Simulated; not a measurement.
Base system: PbTiO3 in the cubic perovskite structure (space group Pm-3m, No. 221; a = 3.919 Å).

Computed with plane-wave PAW DFT at the PBEsol level (unnamed code 420 eV), scalar-relativistic without spin-orbit coupling.

One change was made to it. Results:

The valley order (the lowest conduction-band minima on the path, energy above the VBM, named in the base's zone) changes from Γ 1.57 eV; a point along ⟨100⟩, about 0.1 Å⁻¹ from Γ 1.57 eV; X along ⟨100⟩ 1.57 eV; a point along ⟨111⟩, about 0.7 Å⁻¹ from Γ 2.60 eV to Γ 1.54 eV; a point along ⟨100⟩, about 0.1 Å⁻¹ from Γ 1.54 eV; X along ⟨100⟩ 1.54 eV; a point along ⟨111⟩, about 0.7 Å⁻¹ from Γ 2.60 eV; the lattice parameter a drops by 2.9 pm (391.9 pm → 389.0 pm).

Problem. Which change produced these results?
A) pressure 0.9 GPa
B) pressure 22.5 GPa
C) pressure 4.5 GPa
D) pressure −1 GPa
E) pressure 30 GPa

Solution. C, pressure 4.5 GPa. For comparison, the valley order in the other runs: pressure 30 GPa gives X along ⟨100⟩ 1.31 eV; a point along ⟨111⟩, about 0.7 Å⁻¹ from Γ 2.53 eV; pressure 22.5 GPa gives X along ⟨100⟩ 1.38 eV; a point along ⟨111⟩, about 0.7 Å⁻¹ from Γ 2.55 eV; pressure −1 GPa gives Γ 1.58 eV; a point along ⟨111⟩, about 0.7 Å⁻¹ from Γ 2.60 eV; pressure 0.9 GPa gives Γ 1.56 eV; a point along ⟨100⟩, about 0.1 Å⁻¹ from Γ 1.56 eV; X along ⟨100⟩ 1.57 eV; a point along ⟨111⟩, about 0.7 Å⁻¹ from Γ 2.60 eV.

With Pb present, leaving out spin-orbit coupling can change the band edges. The levels and masses belong to the bands next to the band gap. Load acts through the strain it causes; cell and atoms are relaxed under it. Whether these cells are dynamically stable was not tested. No other phases were tried under pressure. All final runs are without spin polarisation. Many cubic perovskites are stable only at high temperature; tilts and polar distortions were not tested. This is not the structure that PbTiO3 has at room temperature and ambient pressure.
